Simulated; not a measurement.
A structure of (Ga,Y)N alloy cell Ga15YN16 (wurtzite start) off equilibrium:

```
CELL_PARAMETERS angstrom
      6.50630     0.00000     0.00000
     -3.25315     5.63462     0.00000
      0.00000     0.00000    10.52046
ATOMIC_POSITIONS crystal
  Ga 0.17329 0.33665 0.99319
  Ga 0.17067 0.33533 0.50792
  Ga 0.16667 0.83333 0.99970
  Ga 0.16667 0.83333 0.49698
  Ga 0.66336 0.33665 0.99319
  Ga 0.66467 0.33533 0.50792
  Ga 0.66335 0.82671 0.99319
  Ga 0.66467 0.82933 0.50792
  Ga 0.33563 0.17126 0.24746
  Ga 0.33154 0.16308 0.74901
  Ga 0.33563 0.66437 0.24746
  Ga 0.33154 0.66846 0.74901
  Y  0.83333 0.16667 0.25229
  Ga 0.83333 0.16667 0.75159
  Ga 0.82874 0.66437 0.24746
  Ga 0.83692 0.66846 0.74901
  N  0.19211 0.34605 0.17788
  N  0.16874 0.33437 0.69354
  N  0.16667 0.83333 0.19004
  N  0.16667 0.83333 0.68459
  N  0.65395 0.34605 0.17788
  N  0.66563 0.33437 0.69354
  N  0.65395 0.80789 0.17788
  N  0.66563 0.83126 0.69354
  N  0.33457 0.16914 0.43912
  N  0.33107 0.16214 0.93443
  N  0.33457 0.66543 0.43912
  N  0.33107 0.66893 0.93443
  N  0.83333 0.16667 0.46481
  N  0.83333 0.16667 0.94038
  N  0.83086 0.66543 0.43912
  N  0.83786 0.66893 0.93443
```

These are PBE (plane waves to 420 eV, PAW) values and carry that method's errors. Spin–orbit coupling is left out. Its k-point mesh 4×4×2, Fermi–Dirac width 0.01 eV.

Task: What forces act on the atoms (eV/Å, in the order given), and what is the pressure?

Result: 
```tsv
atom	Fx	Fy	Fz
Ga1	-0.021	-0.012	0.107
Ga2	-0.103	-0.060	-0.190
Ga3	0.000	0.000	0.009
Ga4	0.000	0.000	-0.039
Ga5	0.021	-0.012	0.107
Ga6	0.103	-0.060	-0.190
Ga7	0.000	0.024	0.107
Ga8	0.000	0.119	-0.190
Ga9	0.000	0.131	-0.016
Ga10	0.000	0.074	0.026
Ga11	0.113	-0.065	-0.016
Ga12	0.064	-0.037	0.026
Y13	0.000	0.000	0.128
Ga14	0.000	0.000	-0.216
Ga15	-0.113	-0.065	-0.016
Ga16	-0.064	-0.037	0.026
N17	-0.049	-0.028	0.179
N18	0.051	0.029	0.056
N19	0.000	0.000	-0.092
N20	0.000	0.000	0.067
N21	0.049	-0.028	0.179
N22	-0.051	0.029	0.056
N23	0.000	0.056	0.179
N24	0.000	-0.059	0.056
N25	0.000	-0.052	-0.128
N26	0.000	0.031	0.145
N27	-0.045	0.026	-0.128
N28	0.027	-0.015	0.145
N29	0.000	0.000	-0.382
N30	0.000	0.000	-0.010
N31	0.045	0.026	-0.128
N32	-0.027	-0.015	0.145
```

Pressure: 1.13 GPa.
